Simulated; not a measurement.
Results of PBE (plane waves, PAW) for CsCl-type FeAl.

Total energies, extrapolated to zero smearing (they compare only within this program, potentials and cutoff):

bcc Fe is ferromagnetic here. FeAl was run non-magnetic, though PBE is known to favour a weakly ferromagnetic state for it, which would lie slightly lower in energy.

```tsv
system	energy (eV/atom)
CsCl-type FeAl, relaxed	-2509.2951
fcc Al	-537.5013
bcc Fe	-4480.4880
```

Work out the formation enthalpy per atom.

ΔH_f ≈ ΔE = -2509.2951 − [1 × (-537.5013) + 1 × (-4480.4880)]/2 = -0.300 eV/atom (0 K, no vibrations). The reference value is -0.260 eV/atom (measured, 298 K, copied from a table, unchecked, not corrected to a static lattice; as tabulated in Wang et al. (2021), doi:10.1038/s41598-021-94550-5), a difference of -0.040 eV/atom.

The PAW data were made under PBE.

The program is a quantum-chemistry and plane-wave code.
